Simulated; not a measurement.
HfC: response to strain

The parent structure is HfC in the rock salt structure (space group Fm-3m, No. 225; a = 4.651 Å; relaxed with 0.1 eV smearing). Axes: x, y, z lie along the cube axes.

Strains are applied to the cell and any free atomic positions relax.

The values are results of Kohn–Sham DFT with the PBE functional, run with PAW and 420 eV plane waves, no spin-orbit coupling, not measurements.

Notes on the quantities. pressure: mean of the normal stresses, compression positive; energy relative to the base: free energy F.

```
variant                         volume per atom  pressure  energy relative to the base
------------------------------  ---------------  --------  ---------------------------
base                                   12.58 Å³   0.0 GPa                   0 meV/atom
uniaxial strain ε_zz = −3.00 %         12.20 Å³   8.0 GPa                 +20 meV/atom
uniaxial strain ε_zz = −2.50 %         12.26 Å³   6.5 GPa                 +13 meV/atom
uniaxial strain ε_zz = −2.00 %         12.33 Å³   5.1 GPa                +8.4 meV/atom
uniaxial strain ε_zz = −1.50 %         12.39 Å³   3.8 GPa                +4.7 meV/atom
uniaxial strain ε_zz = −1.00 %         12.45 Å³       ___                          ___
uniaxial strain ε_zz = +1.00 %         12.70 Å³  -2.2 GPa                +1.9 meV/atom
uniaxial strain ε_zz = +1.50 %         12.77 Å³  -3.3 GPa                +4.2 meV/atom
uniaxial strain ε_zz = +2.00 %         12.83 Å³  -4.3 GPa                +7.3 meV/atom
uniaxial strain ε_zz = +2.50 %         12.89 Å³  -5.2 GPa                 +11 meV/atom
```

Question: Fill in the withheld entries from the trend.

Answer: 
- uniaxial strain ε_zz = −1.00 %, pressure: 2.5 GPa
- uniaxial strain ε_zz = −1.00 %, energy relative to the base: +2.0 meV/atom

Whether these cells are dynamically stable was not tested. The final runs are not spin-polarised.
